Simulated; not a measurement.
AlN, response to strain

Base system: AlN in the zinc blende structure (space group F-43m, No. 216; a = 4.4032 Å). Axes: x, y, z lie along the cube axes.

Strains are applied to the cell and any free atomic positions relax; under biaxial strain the out-of-plane vector relaxes too.

Level of theory: PBE (plane waves to 420 eV, PAW, no spin-orbit coupling).

Candidates:
(a) biaxial strain −2.00 %, plane normal [001], relaxed out of plane
(b) biaxial strain −2.50 %, plane normal [001], relaxed out of plane
(c) biaxial strain −0.50 %, plane normal [001], relaxed out of plane
(d) biaxial strain −1.00 %, plane normal [001], relaxed out of plane

Before the change:

The band gap is 3.31 eV.

Problem. Order them by band gap, highest first.

Solution. (c) biaxial strain −0.50 %, plane normal [001], relaxed out of plane (3.29 eV), (d) biaxial strain −1.00 %, plane normal [001], relaxed out of plane (3.26 eV), (a) biaxial strain −2.00 %, plane normal [001], relaxed out of plane (3.20 eV), (b) biaxial strain −2.50 %, plane normal [001], relaxed out of plane (3.17 eV)

Stability against distortions was not tested. This is not the structure that AlN has at room temperature and ambient pressure.

The program is an electronic-structure code.
